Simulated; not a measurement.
An input (PBE-D3(BJ)/PAW, spin-orbit coupling left out):

Input:
```yaml
crystal:
  lattice:
    - [3.8370953737, 0, 0]
    - [0, 3.8370953737, 0]
    - [0, 0, 4.7586133386]
  atoms:
    - { symbol: Sn, position: [0.5, 0, 0.243439237] }
    - { symbol: Sn, position: [0, 0.5, 0.756560763] }
    - { symbol: O, position: [0, 0, 0] }
    - { symbol: O, position: [0.5, 0.5, 0] }
basis: { ecutwfc: 420, ecutrho_ratio: 4, xc_grid: 2, fft_grid_basis: typed }
kpoints: { mp_grid: { grid: [12, 12, 10] } }
hamiltonian:
  xc: pbe
  dispersion: d3bj
  pseudopotentials: { kind: paw }
scf: { occupations: { method: fermi_dirac, width: 0.05 } }
relax: { f_tol: 0.01, max_steps: 60, cell: { stress_tol: 0.02, p_target: 0.9 } }
output: { forces: true, stress: true }
checkpoint: { write: state.ck, write_every: 1000 }
```

### Question
Which symmetry and how many k-points will the program report, and about how many plane waves at Γ?

### Answer
Space group P4/nmm (ITA 129) with 16 operations, k-points 168 of 1440, and 1359 plane waves at Γ.

### Question
And what are the lattice parameters after relaxation at the target pressure?

### Answer
a = 3.824 Å and c = 4.676 Å, at a final pressure of 0.89 GPa (compression positive).

Load acts through the strain it causes; cell and atoms are relaxed under it. Whether these cells are dynamically stable was not tested. All final runs are without spin polarisation. The cell was made from SnO in the litharge type structure (space group P4/nmm, No. 129; layered, stacked along the Cartesian z axis) by this change: pressure 0.9 GPa.
